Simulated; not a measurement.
System: L1₂ (Cu3Au-type) Pt3Co. Method: PBEsol (plane waves, PAW).

Run with plane-wave cutoff 520 eV, 14×14×14 k mesh, Fermi–Dirac smearing 0.05 eV, spin-polarised with parallel moments, scalar-relativistic PAW data made under PBE.

Cell (relaxed at this level):

```
CELL_PARAMETERS angstrom
      3.83038     0.00000     0.00000
      0.00000     3.83038     0.00000
      0.00000     0.00000     3.83038
ATOMIC_POSITIONS crystal
  Co 0.00000 0.00000 0.00000
  Pt 0.00000 0.50000 0.50000
  Pt 0.50000 0.00000 0.50000
  Pt 0.50000 0.50000 0.00000
```
Starting moments (μB, in the order of the record's atoms Co Pt Pt Pt): 2.0 0.0 0.0 0.0.

Q: Give the computed bulk modulus, magnetic moment (largest site, within a sphere) and pressure derivative B′ of the bulk modulus.

A: 
- bulk modulus: 265 GPa
- magnetic moment (largest site, within a sphere): 1.92 μB
- pressure derivative B′ of the bulk modulus: 5.3

The run finds no gap.

Moments are spin moments.

Spin–orbit coupling is not included.

Static lattice: no zero-point or thermal effects.

Computing time: around 8 core-minutes (rough).
